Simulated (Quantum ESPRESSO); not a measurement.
Quantum ESPRESSO run on RuSi (P2_13, 8 atoms in the cell): self-consistent single point

Method of the run: PBE, PseudoDojo standard norm-conserving (PBE) pseudopotentials (plane waves; Quantum ESPRESSO).

Input as run:

```fortran
&CONTROL
   calculation = 'scf'
   prefix = 'scf'
   outdir = './work'
   pseudo_dir = './'
   tprnfor = .true.
   tstress = .true.
/
&SYSTEM
   ibrav = 1
   celldm(1) = 8.715624757
   nat = 8
   ntyp = 2
   ecutwfc = 85
   occupations = 'smearing'
   smearing = 'gauss'
   degauss = 0.0036749
/
&ELECTRONS
   conv_thr = 1.0d-10
   mixing_beta = 0.3
/
ATOMIC_SPECIES
Si    28.0850  Si.upf
Ru   101.0700  Ru.upf
ATOMIC_POSITIONS {crystal}
Si    0.162000000    0.338000000    0.662000000
Si    0.662000000    0.162000000    0.338000000
Si    0.838000000    0.838000000    0.838000000
Si    0.338000000    0.662000000    0.162000000
Ru    0.872000000    0.628000000    0.372000000
Ru    0.372000000    0.872000000    0.628000000
Ru    0.128000000    0.128000000    0.128000000
Ru    0.628000000    0.372000000    0.872000000
K_POINTS {automatic}
4 4 4  0 0 0
```

Log, with long lists cut:

```
     G-vector sticks info
     --------------------
     sticks:   dense  smooth     PW     G-vecs:    dense   smooth      PW
     Sum        2061    2061    593                70319    70319   10779

     bravais-lattice index     =            1
     lattice parameter (alat)  =       8.7156  a.u.
     unit-cell volume          =     662.0573 (a.u.)^3
     number of atoms/cell      =            8
     number of atomic types    =            2
     number of electrons       =        80.00
     number of Kohn-Sham states=           48
     kinetic-energy cutoff     =      85.0000  Ry
     charge density cutoff     =     340.0000  Ry
     scf convergence threshold =      1.0E-10
     mixing beta               =       0.3000
     number of iterations used =            8  plain     mixing
     Exchange-correlation= PBE
                           (   1   4   3   4   0   0   0)

     crystal axes: (cart. coord. in units of alat)
               a(1) = (   1.000000   0.000000   0.000000 )
               a(2) = (   0.000000   1.000000   0.000000 )
               a(3) = (   0.000000   0.000000   1.000000 )

     reciprocal axes: (cart. coord. in units 2 pi/alat)
               b(1) = (  1.000000  0.000000  0.000000 )
               b(2) = (  0.000000  1.000000  0.000000 )
               b(3) = (  0.000000  0.000000  1.000000 )

     ./Si.upf
     Pseudo is Norm-conserving + core correction, Zval =  4.0
     Using radial grid of 1510 points,  6 beta functions with:

     ./Ru.upf
     Pseudo is Norm-conserving + core correction, Zval = 16.0
     Using radial grid of 1584 points,  6 beta functions with:

     atomic species   valence    mass     pseudopotential
     Si                4.00    28.08500     Si( 1.00)
     Ru               16.00   101.07000     Ru( 1.00)

     12 Sym. Ops. (no inversion) found ( 9 have fractional translation)

   Cartesian axes

     site n.     atom                  positions (alat units)
         1        Si     tau(   1) = (   0.1620000   0.3380000   0.6620000  )
         2        Si     tau(   2) = (   0.6620000   0.1620000   0.3380000  )
         3        Si     tau(   3) = (   0.8380000   0.8380000   0.8380000  )
         4        Si     tau(   4) = (   0.3380000   0.6620000   0.1620000  )
         5        Ru     tau(   5) = (   0.8720000   0.6280000   0.3720000  )
         6        Ru     tau(   6) = (   0.3720000   0.8720000   0.6280000  )
         7        Ru     tau(   7) = (   0.1280000   0.1280000   0.1280000  )
         8        Ru     tau(   8) = (   0.6280000   0.3720000   0.8720000  )

     number of k points=    11  Gaussian smearing, width (Ry)=  0.0037
                       cart. coord. in units 2pi/alat
        k(    1) = (   0.0000000   0.0000000   0.0000000), wk =   0.0312500
        k(    2) = (   0.0000000   0.0000000   0.2500000), wk =   0.1875000
        k(    3) = (   0.0000000   0.0000000  -0.5000000), wk =   0.0937500
   [... 8 lines left out ...]

     Dense  grid:    70319 G-vectors     FFT dimensions: (  54,  54,  54)

     Initial potential from superposition of free atoms

     starting charge      79.9945, renormalised to      80.0000

     Self-consistent Calculation

     iteration #  1     ecut=    85.00 Ry     beta= 0.30
     Davidson diagonalization with overlap
     ethr =  1.00E-02,  avg # of iterations =  2.7

     Threshold (ethr) on eigenvalues was too large:
     Diagonalizing with lowered threshold

     Davidson diagonalization with overlap
     ethr =  8.10E-04,  avg # of iterations =  2.0

     total energy              =    -842.73802090 Ry
     estimated scf accuracy    <       0.74838658 Ry

     iteration #  2     ecut=    85.00 Ry     beta= 0.30
     Davidson diagonalization with overlap
     ethr =  9.35E-04,  avg # of iterations =  2.0

     total energy              =    -842.83608507 Ry
     estimated scf accuracy    <       0.08099140 Ry

     iteration #  3     ecut=    85.00 Ry     beta= 0.30
     Davidson diagonalization with overlap
     ethr =  1.01E-04,  avg # of iterations =  3.5

     total energy              =    -842.82967780 Ry
     estimated scf accuracy    <       0.02903667 Ry

   [... 8 blocks of this kind left out ...]

     iteration # 12     ecut=    85.00 Ry     beta= 0.30
     Davidson diagonalization with overlap
     ethr =  4.36E-12,  avg # of iterations =  2.0

     total energy              =    -842.83258753 Ry
     estimated scf accuracy    <          1.8E-10 Ry

     iteration # 13     ecut=    85.00 Ry     beta= 0.30
     Davidson diagonalization with overlap
     ethr =  2.27E-13,  avg # of iterations =  2.2

     End of self-consistent calculation

          k = 0.0000 0.0000 0.0000 (  8733 PWs)   bands (ev):

   -53.1360 -53.0700 -53.0700 -53.0700 -23.4213 -23.4213 -23.4213 -23.2422
   -23.2422 -23.2422 -23.1946 -23.0448 -23.0448 -22.9652 -22.9652 -22.9652
     6.6803  10.9621  10.9621  10.9621  13.8712  13.8712  13.8712  14.6752
    14.8119  14.8119  14.8119  15.6748  15.6748  15.6748  15.6811  15.6811
    17.0343  17.0343  17.0343  19.1565  19.1565  19.1565  19.3322  19.3322
    20.8250  20.8250  20.8250  23.1241  23.1241  23.1241  24.4756  24.4756

          k = 0.0000 0.0000 0.2500 (  8746 PWs)   bands (ev):

   -53.1286 -53.0874 -53.0677 -53.0623 -23.4564 -23.4337 -23.3589 -23.2897
   -23.2707 -23.2147 -23.1602 -23.0412 -23.0190 -22.9850 -22.9800 -22.9627
     7.1480   9.8724  11.0257  11.6459  12.8009  14.1213  14.2535  14.4712
    14.5717  14.9513  15.4407  15.5118  15.6718  15.6926  15.9728  16.0630
    16.7146  17.2364  17.4226  18.2161  18.6157  19.0686  19.3277  19.6925
    20.1707  20.5202  21.7007  22.6979  22.9017  23.4493  23.6769  24.5592

   [... 9 blocks of this kind left out ...]

     the Fermi energy is    19.8051 ev

!    total energy              =    -842.83258753 Ry
     estimated scf accuracy    <          1.9E-11 Ry
     smearing contrib. (-TS)   =      -0.00000251 Ry
     internal energy E=F+TS    =    -842.83258502 Ry

     The total energy is F=E-TS. E is the sum of the following terms:
     one-electron contribution =    -235.88775132 Ry
     hartree contribution      =     172.20177623 Ry
     xc contribution           =    -150.44124213 Ry
     ewald contribution        =    -628.70536781 Ry

     convergence has been achieved in  13 iterations

     Forces acting on atoms (cartesian axes, Ry/au):

     atom    1 type  1   force =    -0.00480045    0.00480045   -0.00480045
     atom    2 type  1   force =    -0.00480045   -0.00480045    0.00480045
     atom    3 type  1   force =     0.00480045    0.00480045    0.00480045
     atom    4 type  1   force =     0.00480045   -0.00480045   -0.00480045
     atom    5 type  2   force =    -0.01678950    0.01678950   -0.01678950
     atom    6 type  2   force =    -0.01678950   -0.01678950    0.01678950
     atom    7 type  2   force =     0.01678950    0.01678950    0.01678950
     atom    8 type  2   force =     0.01678950   -0.01678950   -0.01678950

     Total force =     0.060491     Total SCF correction =     0.000004

          total   stress  (Ry/bohr**3)                   (kbar)     P=      237.72
   0.00161601   0.00000000   0.00000000          237.72        0.00        0.00
   0.00000000   0.00161601   0.00000000            0.00      237.72        0.00
   0.00000000   0.00000000   0.00161601            0.00        0.00      237.72

   JOB DONE.
```

The run converged in 13 iterations.

The starting cell has typed, rounded lattice constants, without a prior relaxation at this level. Its lattice was rescaled by a random factor within 2.5 % of one. Spin polarisation is off. With a pressure of about 24 GPa the cell is away from its equilibrium volume at this level.
